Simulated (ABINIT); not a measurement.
**σyy against uniaxial strain in zinc-blende BN (space group 216): C12 (ABINIT, PBE)**

```xyz
2
Lattice="0.0000 1.8118 1.8118 1.7846 0.0000 1.8118 1.7846 1.8118 0.0000" Properties=species:S:1:pos:R:3 pbc="T T T"
B      0.0000     0.0000     0.0000
N      2.6769     2.7177     2.7177
```

Method: PBE, norm-conserving pseudopotentials (PseudoDojo nc-sr-05 PBE standard) (plane waves; ABINIT 10.0.3). Settings: pseudos = [B.upf, N.upf]; ecut = 110 Ry; occopt = 3; tsmear = 0.00036749 Ha; ngkpt = 18 18 18; nshiftk = 1; shiftk = 0 0 0; potentials = PseudoDojo nc-sr-05 PBE standard; nband = 9; kptopt = 1; nstep = 60; toldfe = 1e-09 Ha. The cell above is the first row's. The rows stretch one cube axis (x) by the strain ε and hold the other two. Stress is positive in tension. In all rows fractional positions and the k mesh are held.

```
ε (%)  σyy (GPa)
-----  ---------
-1.5       -2.69
-1.0       -1.75
-0.5       -0.85
0.0         0.01
0.5         0.82
1.0         1.60
1.5         2.33
2.0            ?
```

Task: Using a parabola, estimate the missing σyy at ε = 2.0 from the other rows, showing the fit.

Result: Least squares gives σyy = 0.008 + 1.6736·ε - 0.0833·ε². Residuals (row less fit): 0.000, -0.001, 0.000, 0.002, -0.004, 0.002, -0.001; standard error 0.003 (degrees of freedom: 4). The slope at ε = 0, 1.6736 GPa per cent, gives C12 ≈ 100 × 1.6736 = 167 GPa, for the static lattice. At the withheld row, σyy = 0.008 + 1.6736 × 2.0 - 0.0833 × 2.0² = 3.022 GPa. The calculation gives 3.02 GPa, which the fit meets to the printed digits. The row lies outside the fitted rows, so this is an extrapolation.

Carrying the step between the two nearest rows on in a straight line would have given 3.06, off by 0.04; series whose last step already gives the withheld value aren't shown. The reference cell has the volume at which an earlier scan in this program and functional put its minimum by a fit. The runs keep the symmetry of the cell, so they don't test it for distortions. The unstrained cell stands at a pressure of -0.01 GPa, and the constants belong to that pressure. By symmetry this strain leaves no force on the atoms; the largest in the rows is 0.000 eV/Å. Cutoffs and mesh are single choices, not tested for convergence of this quantity. Series with a scatter that would blur these digits, or in which a gap closes, are not shown. Strain series were run only where this level's volume lies within 10 % of a first guess from the measured size.
